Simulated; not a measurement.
Strongest site found for several adsorbates on corundum (0001) (Al on top).

Host crystal: corundum, with a band gap (PBE, scalar-relativistic without spin-orbit coupling).

Level of theory: PBE (plane waves to 420 eV, PAW).

Counted are starts at which the adsorbate stayed whole and on top. Thin slabs; no dispersion, zero-point or thermal terms; energies are against the listed reference, so a positive value for a metal means that its atom is less stable here than in the bulk metal, not that it is unbound.

```json
[
 {"adsorbate, area an adsorbate": "Ru, 20 Å²", "reference": "an atom of hcp Ru", "bonded to": "4 Al + 3 O", "E_ads (eV)": "4.76", "shortest bond to the host (Å)": "2.25"},
 {"adsorbate, area an adsorbate": "W, 20 Å²", "reference": "an atom of bcc W", "bonded to": "4 Al + 3 O", "E_ads (eV)": "?", "shortest bond to the host (Å)": "2.15"},
 {"adsorbate, area an adsorbate": "H2O, 20 Å²", "reference": "H2O(g)", "bonded to": "Al", "E_ads (eV)": "?", "shortest bond to the host (Å)": "?"},
 {"adsorbate, area an adsorbate": "Al, 20 Å²", "reference": "an atom of fcc Al", "bonded to": "Al + 3 O", "E_ads (eV)": "1.01", "shortest bond to the host (Å)": "2.05"},
 {"adsorbate, area an adsorbate": "Ti, 20 Å²", "reference": "an atom of hcp Ti", "bonded to": "4 Al + 3 O", "E_ads (eV)": "1.55", "shortest bond to the host (Å)": "2.16"}
]
```

**Question.** Fill in the missing entries.

**Answer.** 
- W, 20 Å², E_ads (eV): 6.08
- H2O, 20 Å², E_ads (eV): -0.95
- H2O, 20 Å², shortest bond to the host (Å): 2.02
